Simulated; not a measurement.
Defect migration in zinc-blende AlP: interstitial Li, charge state +1. The step: one Li atom jumps by itself; the atom moves 2.39 Å along (0.25, 0.25, -0.25) of the unit cell; the moving atom starts with neighbours 6 Al at 2.82; 4 P at 2.40 Å and ends with 4 Al at 2.54; 6 P at 2.72 Å. DFT values are from the program (plane-wave PAW, 420 eV unless said) in a cell of 64 host sites, spin-restricted, static, with no finite-size correction. The charge state is imposed; whether it is stable for some Fermi level was not computed. Sites that were not tried may lie lower. For the PBE band: the saddle point's order was not checked, and it lies on a symmetry element of the cell, where a band can be held.

```
Level                                                                           Forward barrier (eV)  Cost of the band or of the saddle's single point
------------------------------------------------------------------------------  --------------------  ------------------------------------------------
CHGNet universal potential (has no charge state), its own band                                  0.30                                                 -
PBE, a 2×2×2 k-point mesh shifted by half a step, band relaxed                                  0.75            about 50 core-minutes (a rough figure)
PBE, a 3×3×3 k-point mesh shifted by half a step, same geometries                               0.75                   around 2.9 core-minutes (rough)
r2SCAN at 500 eV, a 2×2×2 k-point mesh shifted by half a step, same geometries                   ___                     around 4 core-minutes (rough)
```

Q: Fill in the missing entries.

A: 
- r2SCAN at 500 eV, a 2×2×2 k-point mesh shifted by half a step, same geometries, Forward barrier (eV): 0.81

The program is a quantum-chemistry and plane-wave code.
